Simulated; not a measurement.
Starting structure for NH3 on the (0001) surface of wurtzite GaN (2x2 Ga adatom at T4; a constructed slab, bottom: 3 H on 4 bottom sites), one in a cell of 36 Å², started at the site 'hollow Ga-Ga-Ga over Ga at depth 2.1 Å'.

Host crystal: wurtzite GaN, with a band gap (PBE, scalar-relativistic without spin-orbit coupling).

```yaml
crystal:
  lattice:
    - [6.43695, 0.00000, 0.00000]
    - [-3.21848, 5.57456, 0.00000]
    - [0.00000, 0.00000, 33.00000]
  atoms:
    - { symbol: N, position: [0.33364, 0.16636, 0.32306] }
    - { symbol: N, position: [0.83272, 0.16636, 0.32304] }
    - { symbol: N, position: [0.33364, 0.66728, 0.32304] }
    - { symbol: N, position: [0.83332, 0.66668, 0.32083] }
    - { symbol: Ga, position: [0.16664, 0.33336, 0.34201] }
    - { symbol: Ga, position: [0.67413, 0.34820, 0.34087] }
    - { symbol: Ga, position: [0.15180, 0.82587, 0.34087] }
    - { symbol: Ga, position: [0.67408, 0.82592, 0.34090] }
    - { symbol: N, position: [0.16667, 0.33333, 0.40089] }
    - { symbol: N, position: [0.66667, 0.33333, 0.40089] }
    - { symbol: N, position: [0.16667, 0.83333, 0.40089] }
    - { symbol: N, position: [0.66667, 0.83333, 0.40089] }
    - { symbol: Ga, position: [0.33333, 0.16667, 0.42048] }
    - { symbol: Ga, position: [0.83333, 0.16667, 0.42048] }
    - { symbol: Ga, position: [0.33333, 0.66667, 0.42048] }
    - { symbol: Ga, position: [0.83333, 0.66667, 0.42048] }
    - { symbol: N, position: [0.33311, 0.16689, 0.48007] }
    - { symbol: N, position: [0.83333, 0.16602, 0.48012] }
    - { symbol: N, position: [0.33398, 0.66667, 0.48012] }
    - { symbol: N, position: [0.83289, 0.66711, 0.48017] }
    - { symbol: Ga, position: [0.16644, 0.33356, 0.49994] }
    - { symbol: Ga, position: [0.66714, 0.33362, 0.49977] }
    - { symbol: Ga, position: [0.16638, 0.83286, 0.49977] }
    - { symbol: Ga, position: [0.66670, 0.83330, 0.50049] }
    - { symbol: N, position: [0.16617, 0.33383, 0.55929] }
    - { symbol: N, position: [0.66762, 0.33374, 0.55919] }
    - { symbol: N, position: [0.16626, 0.83238, 0.55919] }
    - { symbol: N, position: [0.66663, 0.83337, 0.56087] }
    - { symbol: Ga, position: [0.33339, 0.16661, 0.57916] }
    - { symbol: Ga, position: [0.83589, 0.17194, 0.57973] }
    - { symbol: Ga, position: [0.32806, 0.66411, 0.57973] }
    - { symbol: Ga, position: [0.83600, 0.66400, 0.57967] }
    - { symbol: N, position: [0.33337, 0.16663, 0.63645] }
    - { symbol: N, position: [0.83583, 0.17164, 0.64029] }
    - { symbol: N, position: [0.32836, 0.66417, 0.64029] }
    - { symbol: N, position: [0.83588, 0.66412, 0.64025] }
    - { symbol: Ga, position: [0.16931, 0.33069, 0.66341] }
    - { symbol: Ga, position: [0.66143, 0.33071, 0.66340] }
    - { symbol: Ga, position: [0.16929, 0.83857, 0.66340] }
    - { symbol: Ga, position: [0.66671, 0.83329, 0.64961] }
    - { symbol: H, position: [0.33201, 0.16799, 0.29198] }
    - { symbol: H, position: [0.83597, 0.16796, 0.29195] }
    - { symbol: H, position: [0.33204, 0.66403, 0.29195] }
    - { symbol: Ga, position: [0.33334, 0.16666, 0.71460] }
    - { symbol: N, position: [0.66667, 0.83333, 0.72248] }
    - { symbol: H, position: [0.81270, 0.83333, 0.73399] }
    - { symbol: H, position: [0.66667, 0.97936, 0.73399] }
    - { symbol: H, position: [0.52064, 0.68730, 0.73399] }
```

These are PBE (plane waves to 420 eV, PAW) values and carry that method's errors.

Set-up: 48 atoms, 13.9 Å thick at the start with caps and adatoms under the adsorbate (thin: gaps and levels are the slab's own); mesh 4x4x1; 0.01 eV smearing; dipole correction on; 23 atoms held, the rest relaxed; no symmetry held; no spin, no spin-orbit, no U, no dispersion correction. Held atoms (counted from 1): 1, 2, 3, 4, 5, 6, 7, 8, 9, 10, 11, 12, 13, 14, 15, 16, 17, 18, 19, 20, 41, 42, 43.

Which atoms move most when this structure relaxes, how far, and what energy is gained?

the energy falls by 0.42 eV. At the end it is bonded to Ga. In PBE it is, or lies within 0.03 eV of, the lowest of the starts that converged. Moves over a fifth of the largest (Å, atoms counted from 1):

```tsv
atom	Δx	Δy	Δz
H46	-0.08	0.47	-0.18
H47	-0.36	-0.31	-0.18
H48	0.45	-0.16	-0.18
Ga40	0.00	0.00	0.22
N45	0.00	0.00	-0.14
```

Path of the relaxation:

```json
[
 {"step": "1", "E − E_final (eV)": "0.422"},
 {"step": "2", "E − E_final (eV)": "0.096"},
 {"step": "5", "E − E_final (eV)": "0.007"},
 {"step": "6", "E − E_final (eV)": "0.005"},
 {"step": "8", "E − E_final (eV)": "0.001"},
 {"step": "9", "E − E_final (eV)": "0.001"},
 {"step": "11", "E − E_final (eV)": "0.000"},
 {"step": "12", "E − E_final (eV)": "0.000"}
]
```
